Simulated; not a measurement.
Take GaN in the wurtzite structure (space group P6_3mc, No. 186; a = 3.218 Å, c = 5.243 Å) as the base.

The other end (x = 1) is AlN in the wurtzite structure (space group P6_3mc, No. 186): 10.65 Å³/atom, gap 4.03 eV.

Calculations: PBE (plane waves to 420 eV, PAW, no spin-orbit coupling).

Base values:

Volume per atom: 11.76 Å³
Valence-band top at Γ: 0.00, 0.00, -0.04 eV
Band gap: 1.71 eV

Now apply this change: a fraction x = 0.5 of the Ga sites is given to Al, ordered in a cell of 12 atoms (starting symmetry Cm) and fully relaxed.

Tabulated Pauling electronegativity and covalent radius: Ga 1.81, 1.22 Å; Al 1.61, 1.21 Å.

Starting cell:

```
CELL_PARAMETERS angstrom
      1.58340    -2.74253     0.00000
     -3.16680     0.00000     5.15917
     -4.75020    -2.74253    -5.15917
ATOMIC_POSITIONS crystal
  Al 0.88921 0.77842 0.77746
  Ga 0.22254 0.44509 0.44412
  Al 0.55588 0.11175 0.11079
  Ga 0.61143 0.22286 0.72190
  Al 0.94477 0.88953 0.38857
  Ga 0.27810 0.55620 0.05523
  N  0.09697 0.19394 0.56970
  N  0.43030 0.86060 0.23637
  N  0.76363 0.52727 0.90303
  N  0.48586 0.97171 0.84748
  N  0.81919 0.63838 0.51414
  N  0.15252 0.30505 0.18081
```

Q: What does the calculation give for the volume per atom, valence-band top at Γ, mean first-shell distances and band gap after the change?

A: The volume per atom falls by 0.56 Å³, from 11.76 Å³ to 11.20 Å³; the valence-band top at Γ (three highest levels, from the VBM) changes from 0.00, 0.00, -0.04 eV to 0.00, -0.01, -0.07 eV; the mean first-shell distances comes out as Ga–N 1.966 Å (shortest distance in GaN 1.967 Å), Al–N 1.910 Å (shortest distance in AlN 1.903 Å); the band gap goes up by 1.09 eV to 2.80 eV.

These are small ordered cells, not random alloys; other orderings at the same x differ. Whether these cells are dynamically stable was not tested.

The program is a quantum-chemistry and plane-wave code.
